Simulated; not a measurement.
Here is the system:

```
WSe2
1.0
    3.29989     0.00000     0.00000
   -1.64994     2.85779     0.00000
    0.00000     0.00000    13.15129
W Se
2 4
Direct
  0.33333   0.66667   0.25000
  0.66667   0.33333   0.75000
  0.33333   0.66667   0.62348
  0.66667   0.33333   0.12348
  0.66667   0.33333   0.37652
  0.33333   0.66667   0.87652
```

No spin polarisation.

0.372 holes added to each cell, a density of 3.0×10^21 cm⁻³, with a uniform compensating background at fixed cell and a 300 K Fermi–Dirac width.

Calculations: plane-wave PAW DFT at the r2SCAN+rVV10 level (unnamed code 500 eV), spin-orbit coupling left out. k-mesh 16×16×4 (Γ-centred); smearing 0.0259 eV (Fermi–Dirac).

Q: Predict the Fermi level relative to the doped band's edge (positive inside the band; to 0.05 eV).

A: +0.55 eV.

Q: What gap character does the calculation give?

A: Indirect, Γ → K–Γ (47 % along).

Q: What gap between the host's bands does the calculation give?

A: 1.15 eV.

Carriers are added with a uniform compensating background; total energy and stress of such cells depend on the potential's zero and are not compared; many-body gap narrowing is missing at this level. Spin-orbit coupling, missing from the scalar runs, can matter with W. Whether these cells are dynamically stable was not tested. The cell was made from WSe2 in the 2H-MoS2 type structure (space group P6_3/mmc, No. 194; layered, stacked along the Cartesian z axis) by this change: holes 3.0×10^21 cm⁻³.
